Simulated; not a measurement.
# A computed series for Ir: response to strain

Base system: Ir in the fcc (Cu type) structure (space group Fm-3m, No. 225; a = 3.872 Å; relaxed with 0.1 eV smearing). Axes: x, y, z lie along the cube axes.

Strains are applied to the cell and any free atomic positions relax.

The values are results of PBE, no spin-orbit coupling, not measurements.

Notes on the quantities. pressure: mean of the normal stresses, compression positive; energy relative to the base: free energy F.

```
change                       pressure  energy relative to the base  volume per atom
---------------------------  --------  ---------------------------  ---------------
base                          0.0 GPa                   0 meV/atom         14.51 Å³
tensor shear ε_xy = +1.43 %   0.4 GPa                +9.5 meV/atom         14.50 Å³
tensor shear ε_xy = +0.86 %   0.1 GPa                +3.4 meV/atom         14.51 Å³
tensor shear ε_xy = +1.71 %       [?]                          [?]         14.50 Å³
tensor shear ε_xy = +2.00 %   0.8 GPa                 +19 meV/atom         14.50 Å³
tensor shear ε_xy = +0.57 %   0.1 GPa                +1.5 meV/atom         14.51 Å³
tensor shear ε_xy = +0.29 %   0.0 GPa                +0.4 meV/atom         14.51 Å³
tensor shear ε_xy = +1.14 %   0.2 GPa                +6.0 meV/atom         14.51 Å³
```

### Question
What belongs in the blanks?

### Answer

- tensor shear ε_xy = +1.71 %, pressure: 0.6 GPa
- tensor shear ε_xy = +1.71 %, energy relative to the base: +14 meV/atom

Stability against distortions was not tested. The final runs are not spin-polarised.
